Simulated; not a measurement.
Electronic density of states of amorphous Al28O42Ta, density 3.44 g/cm³, on a 2×2×2 Γ-centred mesh with a Gaussian width of 0.1 eV; energies count from the Fermi level, whose place inside the gap is arbitrary. Cell and mesh are small, so fine structure isn't converged. The numbers are results of PBE, scalar-relativistic without spin-orbit coupling (plane waves to 420 eV, PAW), not measurements. Sampling: a 2×2×2 Γ-centred mesh; Fermi-Dirac width 0.02 eV; collinear spin, started from a total moment of 1 μB (at the end a net moment of 1.0 μB). The usual formal charges leave 5 electrons over, so the level spacing at the Fermi energy parts defect or band states and needn't be the band gap. In the spin-polarised cell the level spacing at the Fermi energy can part levels of unlike spin. At PBE the levels at both edges of the gap are localised (band-tail or defect states), and the nearest spread-out levels lie 1.8 eV apart at the zone centre.

Preparation: random packing, a CHGNet melt and quench, and a DFT relaxation. O atoms were pushed apart under 1.9 Å during the dynamics, to hinder bonds among them. The hot cell started wider than the set density and was brought back towards it in steps. It is the lowest in DFT energy of 2 quenches. It is a model cell: composition and starting density were chosen by hand, and all elements were melted together. No dispersion term was used. Its density started from a set value of 3.44 and ended at 3.44 g/cm³. Cooling (nominally 280 K/ps over its main leg) ran many orders faster than in experiment, which tends to leave more defects and strain. A cell of this size samples the disorder only roughly. The volume was held where the preparation left it, at a PBE pressure of 2.3 GPa. Stress components on the final sampling reach 3.8 GPa. On a 2×2×2 Γ-centred mesh force components of up to 0.19 eV/Å stay, since the relaxation ran on the zone centre alone.

```csv
E - EF (eV),states/(eV atom)
-12.00,0.00
-11.90,0.00
-11.80,0.00
-11.70,0.00
-11.60,0.00
-11.50,0.00
-11.40,0.00
-11.30,0.00
-11.20,0.00
-11.10,0.00
-11.00,0.00
-10.90,0.00
-10.80,0.00
-10.70,0.00
-10.60,0.02
-10.50,0.10
-10.40,0.12
-10.30,0.13
-10.20,0.22
-10.10,0.32
-10.00,0.37
-9.90,0.39
-9.80,0.42
-9.70,0.41
-9.60,0.35
-9.50,0.36
-9.40,0.42
-9.30,0.42
-9.20,0.44
-9.10,0.45
-9.00,0.37
-8.90,0.39
-8.80,0.47
-8.70,0.49
-8.60,0.47
-8.50,0.49
-8.40,0.53
-8.30,0.54
-8.20,0.51
-8.10,0.55
-8.00,0.58
-7.90,0.59
-7.80,0.56
-7.70,0.55
-7.60,0.55
-7.50,0.55
-7.40,0.58
-7.30,0.59
-7.20,0.57
-7.10,0.58
-7.00,0.54
-6.90,0.54
-6.80,0.65
-6.70,0.69
-6.60,0.65
-6.50,0.71
-6.40,0.74
-6.30,0.67
-6.20,0.67
-6.10,0.74
-6.00,0.78
-5.90,0.84
-5.80,0.80
-5.70,0.74
-5.60,0.76
-5.50,0.74
-5.40,0.73
-5.30,0.72
-5.20,0.76
-5.10,0.74
-5.00,0.68
-4.90,0.67
-4.80,0.57
-4.70,0.50
-4.60,0.44
-4.50,0.44
-4.40,0.44
-4.30,0.49
-4.20,0.37
-4.10,0.28
-4.00,0.23
-3.90,0.28
-3.80,0.20
-3.70,0.16
-3.60,0.09
-3.50,0.01
-3.40,0.00
-3.30,0.00
-3.20,0.00
-3.10,0.00
-3.00,0.00
-2.90,0.00
-2.80,0.00
-2.70,0.00
-2.60,0.00
-2.50,0.00
-2.40,0.00
-2.30,0.00
-2.20,0.00
-2.10,0.01
-2.00,0.02
-1.90,0.04
-1.80,0.11
-1.70,0.08
-1.60,0.03
-1.50,0.08
-1.40,0.14
-1.30,0.05
-1.20,0.00
-1.10,0.00
-1.00,0.00
-0.90,0.00
-0.80,0.00
-0.70,0.00
-0.60,0.00
-0.50,0.03
-0.40,0.07
-0.30,0.04
-0.20,0.00
-0.10,0.00
0.00,0.00
0.10,0.00
0.20,0.00
0.30,0.04
0.40,0.10
0.50,0.13
0.60,0.17
0.70,0.15
0.80,0.11
0.90,0.13
1.00,0.10
1.10,0.09
1.20,0.11
1.30,0.11
1.40,0.10
1.50,0.11
1.60,0.10
1.70,0.10
1.80,0.13
1.90,0.11
2.00,0.10
2.10,0.12
2.20,0.15
2.30,0.17
2.40,0.13
2.50,0.12
2.60,0.12
2.70,0.14
2.80,0.19
2.90,0.22
3.00,0.24
3.10,0.23
3.20,0.25
3.30,0.25
3.40,0.26
3.50,0.29
3.60,0.31
3.70,0.33
3.80,0.33
3.90,0.35
4.00,0.39
4.10,0.32
4.20,0.33
4.30,0.36
4.40,0.34
4.50,0.33
```

The level spacing at the Fermi energy on this mesh is 0.72 eV; the broadening fills part of it in the curve.
